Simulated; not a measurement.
**Ru, response to strain**

The reference is Ru in the hcp (Mg type) structure (space group P6_3/mmc, No. 194; a = 2.7043 Å, c = 4.2629 Å; relaxed with 0.1 eV smearing). Axes: x lies along a and z along c of the hexagonal cell.

Strains are applied to the cell and any free atomic positions relax.

Calculations: plane-wave PAW DFT at the r2SCAN level (unnamed code 500 eV), scalar-relativistic without spin-orbit coupling.

Candidates:
(a) uniaxial strain ε_xx = −2.50 %
(b) uniaxial strain ε_xx = −2.00 %
(c) uniaxial strain ε_xx = −1.50 %
(d) uniaxial strain ε_xx = −3.00 %

Notes on the quantities. energy relative to the base: free energy F.

**Question.** Order them by energy relative to the base, highest first.

**Answer.** (d) uniaxial strain ε_xx = −3.00 % (+25 meV/atom), (a) uniaxial strain ε_xx = −2.50 % (+17 meV/atom), (b) uniaxial strain ε_xx = −2.00 % (+11 meV/atom), (c) uniaxial strain ε_xx = −1.50 % (+6.0 meV/atom)

No phonon test of stability was made. The final runs are not spin-polarised.
